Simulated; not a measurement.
# A computed series for TlCl: response to strain

The parent structure is TlCl in the CsCl type structure (space group Pm-3m, No. 221; a = 3.900 Å). Axes: x, y, z lie along the cube axes.

Strains are applied to the cell and any free atomic positions relax.

Level of theory: PBE, no spin-orbit coupling.

Candidates:
(a) uniaxial strain ε_zz = +2.00 %
(b) uniaxial strain ε_zz = −3.00 %
(c) uniaxial strain ε_zz = −0.50 %

Notes on the quantities. energy relative to the base: free energy F.

**Question.** Order them by energy relative to the base, highest first.

**Answer.** (b) uniaxial strain ε_zz = −3.00 % (+3.4 meV/atom), (a) uniaxial strain ε_zz = +2.00 % (+1.5 meV/atom), (c) uniaxial strain ε_zz = −0.50 % (+0.1 meV/atom)

No phonon test of stability was made.
